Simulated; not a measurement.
The parent structure is ZnO in the wurtzite structure (space group P6_3mc, No. 186).

```yaml
crystal:
  lattice:
    - [3.22996, 0.00000, 0.00000]
    - [-1.61498, 2.79723, 0.00000]
    - [0.00000, 0.00000, 5.21438]
  atoms:
    - { symbol: Zn, position: [0.33333, 0.66667, 0.00154] }
    - { symbol: Zn, position: [0.66667, 0.33333, 0.50154] }
    - { symbol: O, position: [0.33333, 0.66667, 0.38046] }
    - { symbol: O, position: [0.66667, 0.33333, 0.88046] }
```

Cartesian axes are those of the cell as printed.

Level of theory: PBEsol (plane waves to 420 eV, PAW, no spin-orbit coupling).

Strains are applied to the cell and any free atomic positions relax.

One change was made to it. Results:

The band gap is still 0.70 eV; the energy stays essentially unchanged; the pressure (mean of the normal stresses, compression positive) is nearly the same (-0.1 kbar, against 0.0 kbar in the parent).

Q: Name the change that was made.
A) tensor shear ε_xz = +2.00 %
B) tensor shear ε_xz = +0.67 %
C) tensor shear ε_xz = +1.67 %

A: B, tensor shear ε_xz = +0.67 %. For comparison, the energy relative to the base in the other runs: tensor shear ε_xz = +1.67 % gives +1.5 meV/atom; tensor shear ε_xz = +2.00 % gives +2.1 meV/atom.

Whether these cells are dynamically stable was not tested.

The program is a code for electronic structure.
